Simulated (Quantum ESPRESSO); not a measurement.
## Quantum ESPRESSO run on LaGe2Pd2 (I4mm, 5 atoms in the cell): self-consistent single point

Computed with LDA (PZ), GBRV 1.5 ultrasoft (LDA) pseudopotentials (plane waves; Quantum ESPRESSO).

This input was run:

```fortran
&control
   calculation = 'scf',
   prefix = 'pwscf',
   outdir = './tmp/',
   pseudo_dir = './',
   tprnfor = .true.,
   tstress = .true.,
/
&system
   ibrav = 0,
   nat = 5,
   ntyp = 3,
   ecutwfc = 50,
   ecutrho = 400,
   occupations = 'smearing',
   smearing = 'fd',
   degauss = 0.0073499,
/
&electrons
   conv_thr = 1e-10,
/
ATOMIC_SPECIES
La   138.9055  la_lda_v1.uspp.F.UPF
Ge    72.6300  ge_lda_v1.4.uspp.F.UPF
Pd   106.4200  pd_lda_v1.4.uspp.F.UPF
ATOMIC_POSITIONS crystal
La    0.0049630000    0.0049630000    0.0000000000
Ge    0.6241300000    0.6241300000    0.0000000000
Ge    0.3758700000    0.3758700000    0.0000000000
Pd    0.2500000000    0.7500000000    0.5000000000
Pd    0.7500000000    0.2500000000    0.5000000000
K_POINTS automatic
5 5 5  0 0 0
CELL_PARAMETERS angstrom
  -2.1881960000     2.1881960000     5.0368840000
   2.1881960000    -2.1881960000     5.0368840000
   2.1881960000     2.1881960000    -5.0368840000
```

Log, with long lists cut:

```
     Message from routine setup:
     using ibrav=0 with symmetry is DISCOURAGED, use correct ibrav instead
     G-vector sticks info
     --------------------
     sticks:   dense  smooth     PW     G-vecs:    dense   smooth      PW
     Sum        3541    1773    525                88025    31043    5039

     bravais-lattice index     =            0
     lattice parameter (alat)  =      11.1712  a.u.
     unit-cell volume          =     651.0150 (a.u.)^3
     number of atoms/cell      =            5
     number of atomic types    =            3
     number of electrons       =        71.00
     number of Kohn-Sham states=           43
     kinetic-energy cutoff     =      50.0000  Ry
     charge density cutoff     =     400.0000  Ry
     scf convergence threshold =      1.0E-10
     mixing beta               =       0.7000
     number of iterations used =            8  plain     mixing
     Exchange-correlation=  SLA  PZ   NOGX NOGC
                           (   1   1   0   0   0   0   0)

     crystal axes: (cart. coord. in units of alat)
               a(1) = (  -0.370155   0.370155   0.852039 )
               a(2) = (   0.370155  -0.370155   0.852039 )
               a(3) = (   0.370155   0.370155  -0.852039 )

     reciprocal axes: (cart. coord. in units 2 pi/alat)
               b(1) = (  0.000000  1.350785  0.586828 )
               b(2) = (  1.350785  0.000000  0.586828 )
               b(3) = (  1.350785  1.350785  0.000000 )

     ./la_lda_v1.uspp.F.UPF
     Pseudo is Ultrasoft + core correction, Zval = 11.0
     Using radial grid of  995 points,  8 beta functions with:
     Q(r) pseudized with  8 coefficients,  rinner =    1.700   1.700   1.700
                                                       1.700   1.700   1.700
                                                       1.700

     ./ge_lda_v1.4.uspp.F.UPF
     Pseudo is Ultrasoft + core correction, Zval = 14.0
     Using radial grid of  873 points,  6 beta functions with:
     Q(r) pseudized with  8 coefficients,  rinner =    1.400   1.400   1.400
                                                       1.400   1.400

     ./pd_lda_v1.4.uspp.F.UPF
     Pseudo is Ultrasoft + core correction, Zval = 16.0
     Using radial grid of  887 points,  6 beta functions with:
     Q(r) pseudized with  8 coefficients,  rinner =    1.130   1.130   1.130
                                                       1.130   1.130

     atomic species   valence    mass     pseudopotential
     La               11.00   138.90550     La( 1.00)
     Ge               14.00    72.63000     Ge( 1.00)
     Pd               16.00   106.42000     Pd( 1.00)

      8 Sym. Ops. (no inversion) found

   Cartesian axes

     site n.     atom                  positions (alat units)
         1        La     tau(   1) = (   0.0000000   0.0000000   0.0084573  )
         2        Ge     tau(   2) = (   0.0000000   0.0000000   1.0635662  )
         3        Ge     tau(   3) = (   0.0000000   0.0000000   0.6405118  )
         4        Pd     tau(   4) = (   0.3701551   0.0000000   0.4260195  )
         5        Pd     tau(   5) = (   0.0000000   0.3701551   0.4260195  )

     number of k points=    18  Fermi-Dirac smearing, width (Ry)=  0.0073
                       cart. coord. in units 2pi/alat
        k(    1) = (   0.0000000   0.0000000   0.0000000), wk =   0.0160000
        k(    2) = (   0.2701570   0.2701570   0.0000000), wk =   0.0640000
        k(    3) = (   0.5403141   0.5403141   0.0000000), wk =   0.0640000
   [... 15 lines left out ...]

     Dense  grid:    88025 G-vectors     FFT dimensions: (  72,  72,  72)

     Smooth grid:    31043 G-vectors     FFT dimensions: (  54,  54,  54)

     Initial potential from superposition of free atoms

     starting charge      69.9699, renormalised to      71.0000

     negative rho (up, down):  2.290E-01 0.000E+00

     Self-consistent Calculation

     iteration #  1     ecut=    50.00 Ry     beta= 0.70
     Davidson diagonalization with overlap
     ethr =  1.00E-02,  avg # of iterations =  2.0

     negative rho (up, down):  1.427E-01 0.000E+00

     total energy              =    -919.00687124 Ry
     estimated scf accuracy    <       9.60720100 Ry

     iteration #  2     ecut=    50.00 Ry     beta= 0.70
     Davidson diagonalization with overlap
     ethr =  1.00E-02,  avg # of iterations =  5.3

     negative rho (up, down):  1.488E-01 0.000E+00

     total energy              =    -923.94415489 Ry
     estimated scf accuracy    <      29.54798698 Ry

     iteration #  3     ecut=    50.00 Ry     beta= 0.70
     Davidson diagonalization with overlap
     ethr =  1.00E-02,  avg # of iterations =  2.6

     negative rho (up, down):  1.502E-01 0.000E+00

     total energy              =    -926.33693382 Ry
     estimated scf accuracy    <       2.93370942 Ry

   [... 11 blocks of this kind left out ...]

     iteration # 15     ecut=    50.00 Ry     beta= 0.70
     Davidson diagonalization with overlap
     ethr =  4.22E-13,  avg # of iterations =  6.4

     negative rho (up, down):  2.157E-01 0.000E+00

     total energy              =    -926.30830038 Ry
     estimated scf accuracy    <          3.7E-10 Ry

     iteration # 16     ecut=    50.00 Ry     beta= 0.70
     Davidson diagonalization with overlap
     ethr =  4.22E-13,  avg # of iterations =  2.5

     negative rho (up, down):  2.157E-01 0.000E+00

     End of self-consistent calculation

          k = 0.0000 0.0000 0.0000 (  3861 PWs)   bands (ev):

   -36.2037 -36.2037 -36.1927 -36.1814 -36.1472 -36.1472 -18.4083 -10.2795
   -10.2036 -10.2036 -10.1446 -10.1338 -10.1322 -10.1263 -10.1263 -10.1164
   -10.0803  -2.1023  -1.9897  -1.9897   3.3899   6.1799   8.5017   9.8357
     9.8357   9.9291  11.1842  11.1842  11.5127  11.5852  11.9215  12.1520
    12.7655  12.8671  12.8671  13.8574  15.2670  15.2670  16.1718  16.4224
    16.5235  16.5738  16.5738

          k = 0.2702 0.2702 0.0000 (  3897 PWs)   bands (ev):

   -36.2061 -36.1907 -36.1833 -36.1828 -36.1687 -36.1452 -18.4002 -10.2796
   -10.2055 -10.2048 -10.1440 -10.1335 -10.1314 -10.1276 -10.1266 -10.1174
   -10.0797  -2.1042  -2.0885  -2.0544   3.9220   6.2433   8.8253   9.4764
    10.1725  10.3152  10.5430  10.5443  11.3580  11.5051  11.5617  11.8775
    11.9200  13.4616  13.5668  13.5907  14.1470  16.0337  16.4448  16.4589
    16.4996  16.5227  16.5608

   [... 16 blocks of this kind left out ...]

     the Fermi energy is    14.1348 ev

!    total energy              =    -926.30830038 Ry
     estimated scf accuracy    <          8.4E-11 Ry
     smearing contrib. (-TS)   =      -0.00627103 Ry
     internal energy E=F+TS    =    -926.30202935 Ry

     The total energy is F=E-TS. E is the sum of the following terms:
     one-electron contribution =    -416.07705030 Ry
     hartree contribution      =     267.52171695 Ry
     xc contribution           =    -225.90957312 Ry
     ewald contribution        =    -551.83712288 Ry

     convergence has been achieved in  16 iterations

     negative rho (up, down):  2.157E-01 0.000E+00

     Forces acting on atoms (cartesian axes, Ry/au):

     atom    1 type  1   force =     0.00000000    0.00000000   -0.00903201
     atom    2 type  2   force =     0.00000000    0.00000000    0.00918500
     atom    3 type  2   force =    -0.00000000   -0.00000000   -0.00590721
     atom    4 type  3   force =     0.00000000    0.00000000    0.00287711
     atom    5 type  3   force =     0.00000000    0.00000000    0.00287711

     Total force =     0.014744     Total SCF correction =     0.000014

     negative rho (up, down):  2.157E-01 0.000E+00
          total   stress  (Ry/bohr**3)                   (kbar)     P=      -50.78
  -0.00036206  -0.00000000   0.00000000          -53.26       -0.00        0.00
   0.00000000  -0.00036206   0.00000000            0.00      -53.26        0.00
   0.00000000  -0.00000000  -0.00031143            0.00       -0.00      -45.81

   JOB DONE.
```

The run converged in 16 iterations.

The starting cell comes from a database of computed structures (which also holds hypothetical and non-ambient phases and stackings), without a prior relaxation at this level. Its lattice was rescaled by up to half a per cent. One atom was moved a little off its site on purpose. Spin polarisation is off. With a pressure of about -5 GPa the cell is away from its equilibrium volume at this level.

Cost on one core of a shared machine: roughly 2 min.
